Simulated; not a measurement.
Given:

End structure of a slab of composition MoP (8 atoms a cell, 11.1 Å from the lowest to the highest atom), built from the crystal MoP of space group 187, at the in-plane lattice given:

```yaml
crystal:
  lattice:
    - [3.23476, 0.00000, 0.00000]
    - [-1.61738, 2.80138, 0.00000]
    - [0.00000, 0.00000, 38.00000]
  atoms:
    - { symbol: Mo, position: [0.00000, 0.00000, 0.25240] }
    - { symbol: P, position: [0.33333, 0.66667, 0.21053] }
    - { symbol: Mo, position: [0.00000, 0.00000, 0.33647] }
    - { symbol: P, position: [0.33333, 0.66667, 0.29427] }
    - { symbol: Mo, position: [0.00000, 0.00000, 0.42066] }
    - { symbol: P, position: [0.33333, 0.66667, 0.37884] }
    - { symbol: Mo, position: [0.00000, 0.00000, 0.50195] }
    - { symbol: P, position: [0.33333, 0.66667, 0.46479] }
```

Slab: 8 atoms; k 12x12x1, smearing 0.1 eV, dipole-corrected; 3 atoms held, the rest relaxed; held to the start's symmetry, so lower structures may exist; no spin, no spin-orbit, no U.

**Question.** What work function of the top face does PBE run with an electronic-structure code give?

**Answer.** 4.13 eV
